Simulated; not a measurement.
Functionals compared on O on the 1x1 (110) surface of zinc-blende InP (cut with top plane In + P), one in a 2x1 cell, started at the site 'bridge In-P (span 5.2 Å)', in the program (plane waves, PAW). The structure was relaxed with PBE; the other rows are single points on it, each with its references at the same level. Cutoff 420 eV (500 eV for r2SCAN). The points keep PBE's geometry, so each functional's own relaxation is left out.

Slab: 21 atoms, 8.9 Å thick at the start under the adsorbate (thin: gaps and levels are the slab's own); k 3x4x1, smearing 0.01 eV, dipole-corrected; 8 atoms held, the rest relaxed; no symmetry held; spin-polarised, no spin-orbit, no U, no dispersion correction. The starting moment vanished. At the end it is bonded to P. In PBE it is, or lies within 0.03 eV of, the lowest of the starts that converged. These notes are the PBE run's. r2SCAN: The program's check for a lower electronic state was not made. Adsorption energies are against ½ O2(g). A negative adsorption energy means that the adsorbate is more stable on the surface than in its reference.

| functional | adsorption energy (eV) | magnetic moment of the cell (μB) | rough cost of the single point |
|---|---|---|---|
| PBE | -1.70 | 0.00 | – |
| RPBE | (withheld) | 0.00 | around 6 core-minutes (rough) |
| r2SCAN | -1.66 | 0.00 | roughly 14 core-minutes |

### Question
Some entries are withheld; supply them.

### Answer

- RPBE, adsorption energy (eV): -1.57

The program is an electronic-structure code.
